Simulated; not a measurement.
Take ZnSe in the zinc blende structure (space group F-43m, No. 216) as the base.

```
CELL_PARAMETERS angstrom
      0.00000     2.86651     2.86651
      2.86651     0.00000     2.86651
      2.86651     2.86651     0.00000
ATOMIC_POSITIONS crystal
  Se 0.75000 0.75000 0.75000
  Zn 0.00000 0.00000 0.00000
```

Cartesian axes are those of the cell as printed.

Calculations: PBE, no spin-orbit coupling, earlier PAW set.

Before the change:

```
Item                                         Value
-----------------------------  -------------------
Valence-band top at Γ          0.00, 0.00, 0.00 eV
Shortest interatomic distance              2.482 Å
```

Modification: a free-standing slab of 5 layers (10 atoms, 2 a layer) is cut normal to [110], with 15 Å of vacuum and the in-plane cell held at bulk.

Predict the new excess energy per area of both faces.

The excess energy per area of both faces (slab less bulk energy over the cell's area: twice a surface energy) comes out as 0.63 J/m².

Estimate the effect on the valence-band top at Γ.

The valence-band top at Γ (three highest levels, from the VBM) goes from 0.00, 0.00, 0.00 eV to 0.00, -0.22, -0.29 eV.

How does this affect the shortest interatomic distance?

The shortest interatomic distance drops by 0.0715 Å, from 2.482 Å to 2.411 Å.

Slab and bulk use different k-meshes, which limits the precision of the excess energy. The levels and masses belong to the bands next to the band gap. Stability against distortions was not tested.
